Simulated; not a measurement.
A computed series for Ge: response to strain

Consider Ge (space group P6_3/mmc, No. 194; a = 4.0607 Å, c = 6.6907 Å; a cell from a computed database, its experimental status unchecked). Axes: x lies along a and z along c of the hexagonal cell.

Strains are applied to the cell and any free atomic positions relax; under stress the whole cell relaxes.

Computed with PBE (plane waves to 420 eV, PAW, spin-orbit coupling left out), earlier PAW set.

Candidates:
(a) uniaxial strain ε_yy = +1.05 %
(b) tensor shear ε_yz = −1.68 %
(c) tensor shear ε_xy = −0.39 %
(d) uniaxial stress, 2 GPa tension along z
(e) strain tensor (xx, yy, zz, yz, xz, xy) = (−1.04, +1.85, +1.78, −0.27, −1.16, −0.57) %

Notes on the quantities. energy relative to the base: free energy F.

Q: Order them by energy relative to the base, highest first.

A: (e) strain tensor (xx, yy, zz, yz, xz, xy) = (−1.04, +1.85, +1.78, −0.27, −1.16, −0.57) % (+8.7 meV/atom), (b) tensor shear ε_yz = −1.68 % (+3.0 meV/atom), (d) uniaxial stress, 2 GPa tension along z (+2.3 meV/atom), (a) uniaxial strain ε_yy = +1.05 % (+1.0 meV/atom), (c) tensor shear ε_xy = −0.39 % (+0.2 meV/atom)

A case with no gap was solved on a k-mesh chosen for an insulator, which is coarse for it. Beyond what the load breaks, stability against distortions was not tested. This is not the structure that Ge has at room temperature and ambient pressure.

The program is an electronic-structure code.
